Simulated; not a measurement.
Cubic perovskite SrHfO3 (cubic high-temperature phase), treated with r²SCAN0 (PAW).

Numerical settings: plane-wave cutoff 520 eV, 6×6×6 k mesh, Fermi–Dirac smearing 0.01 eV, scalar-relativistic PAW data made under PBE.

Cell (measured lattice):

```cif
data_HfO3Sr
_chemical_formula_sum 'O3 Sr1 Hf1'
_space_group_name_H-M_alt 'Pm-3m'
_space_group_IT_number 221
_space_group_name_Hall '-P 4 2 3'
_cell_length_a 4.11380
_cell_length_b 4.11380
_cell_length_c 4.11380
_cell_angle_alpha 90.000
_cell_angle_beta 90.000
_cell_angle_gamma 90.000
loop_
_atom_site_label
_atom_site_type_symbol
_atom_site_symmetry_multiplicity
_atom_site_Wyckoff_symbol
_atom_site_fract_x
_atom_site_fract_y
_atom_site_fract_z
_atom_site_occupancy
O1 O 3 d 0.00000 0.00000 0.50000 1
Sr1 Sr 1 b 0.50000 0.50000 0.50000 1
Hf1 Hf 1 a 0.00000 0.00000 0.00000 1
```

**Question.** Estimate the band gap and smallest direct gap on the k points sampled that the calculation returns.

**Answer.** 
- band gap = 6.52 eV (on the SCF k mesh)
- smallest direct gap on the k points sampled = 6.82 eV

Note: held by symmetry at 0 K, a high-temperature phase can be a saddle point; cell and atoms aren't relaxed at this level (pressure -1.5 GPa).

Spin–orbit coupling is not included.
